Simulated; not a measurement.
## By hand: formation energy of BC5 (P3m1) from the elements

Consider the formation energy of BC5 (P3m1) from the elements. Reaction: B (R-3m) + 5 C (graphite) → BC5 (P3m1). Negative: the products are lower in energy. The value is per atom of the solid.

BC5 (P3m1), 6 atoms in the cell; this is a structure built by hand that this text hasn't matched to a measured one. Conventional cell: a = 2.540 Å, b = 2.540 Å, c = 6.362 Å, α = 90.00°, β = 90.00°, γ = 120.00°.

Setting: static, neutral cells (PAW) whose structures rest at the PBE+D3(BJ) level. The program runs with its PAW set soft_1. Other levels take these structures. The lattices are those relaxed with PBE+D3(BJ), so at other levels the solids can be strained, which adds to the spread. A dispersion term (D3(BJ), or D4 for r2SCAN) was computed beside these levels and is taken off wherever the name lacks it. Space groups of crystals are read within 0.01 Å.

Total energies of the cells in eV, at zero smearing width. They compare only within one column; the weights balance every element.

```tsv
cell	atoms	weight	r2SCAN	LDA
BC5 (P3m1)	6	+12	-1413.43348	-1363.81161
B (R-3m)	12	−1	-1878.62352	-1797.28212
C (graphite)	4	−15	-1006.65673	-971.92984
```

r2SCAN: 12 × (-1413.43348) − (-1878.62352) − 15 × (-1006.65673) = 17.273 eV; dividing by 72 atoms gives 0.24 eV/atom.

LDA: 12 × (-1363.81161) − (-1797.28212) − 15 × (-971.92984) = 10.490 eV; dividing by 72 atoms gives 0.15 eV/atom.

What follows from the r2SCAN value: A formula unit of BC5 has 6 atoms, so it forms with 0.2399 × 6 = 1.439 eV, or 138.8 kJ/mol at 96.485 kJ/mol per eV.
